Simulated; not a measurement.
Band offsets of SrHfO3 less SrTiO3 at a (001) junction, both in the cubic perovskite type (SrHfO3 held in this type, which need not be the stable form; untilted and non-polar, as the cell's symmetry holds it, where a distortion can lie lower) on the lattice of SrTiO3, plain interfaces, from a 4/4 superlattice relaxed at PBE. Every level ran on that geometry; hybrids on coarser meshes.

Levels used, each named beside its values: PBE (plane waves to 420 eV, PAW); HSE06 (plane waves to 420 eV, PAW). Geometries and values that name no level are of the first. Scalar-relativistic, without spin–orbit coupling; the runs are not spin-polarised; PBE gaps are too small against experiment. Its k-point mesh 6×6×1, Fermi–Dirac width 0.01 eV. HSE06 ran on meshes of its own (5×5×5, 4×4×1); its edges and gaps are taken over the mesh and over extra points off it, mostly where PBE has its edges.

```csv
level,valence offset (eV),conduction offset (eV),alignment
PBE,-0.09,–,–
"HSE06 edges, PBE line-up",[?],[?],[?]
HSE06,[?],[?],–
```

Task: Fill in the missing entries.

Result: 
- HSE06 edges, PBE line-up, valence offset (eV): -0.15
- HSE06 edges, PBE line-up, conduction offset (eV): +1.82
- HSE06 edges, PBE line-up, alignment: type I
- HSE06, valence offset (eV): -0.08
- HSE06, conduction offset (eV): +1.89

Against the last row, PBE's valence offset differs by -0.01 eV (PBE less that row).
